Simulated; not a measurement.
**Response to strain in NaI**

Take NaI in the rock salt structure (space group Fm-3m, No. 225) as the base.

```
CELL_PARAMETERS angstrom
      0.00000     3.26405     3.26405
      3.26405     0.00000     3.26405
      3.26405     3.26405     0.00000
ATOMIC_POSITIONS crystal
  Na 0.00000 0.00000 0.00000
  I  0.50000 0.50000 0.50000
```

Cartesian axes are those of the cell as printed.

Strains are applied to the cell and any free atomic positions relax.

The values are results of PBE (PAW, no spin-orbit coupling), not measurements.

Notes on the quantities. energy relative to the base: free energy F.

```json
[
 {"uniaxial strain ε_zz (%)": "0", "energy relative to the base (meV/atom)": "0.0"},
 {"uniaxial strain ε_zz (%)": "0.5", "energy relative to the base (meV/atom)": "0.1"},
 {"uniaxial strain ε_zz (%)": "1", "energy relative to the base (meV/atom)": "?"},
 {"uniaxial strain ε_zz (%)": "1.5", "energy relative to the base (meV/atom)": "0.7"},
 {"uniaxial strain ε_zz (%)": "2", "energy relative to the base (meV/atom)": "1.1"},
 {"uniaxial strain ε_zz (%)": "2.5", "energy relative to the base (meV/atom)": "1.8"},
 {"uniaxial strain ε_zz (%)": "3", "energy relative to the base (meV/atom)": "2.5"}
]
```

Question: Fit ΔE = Aε² + Bε³ (ε in %) to the rows shown and predict the withheld row.

Answer: Least squares on the printed values gives A = 0.311 and B = -0.011 meV/atom (largest residual 0.1 meV/atom); this predicts 0.3 meV/atom, and the run gives 0.3 meV/atom, in agreement.

No phonon test of stability was made.
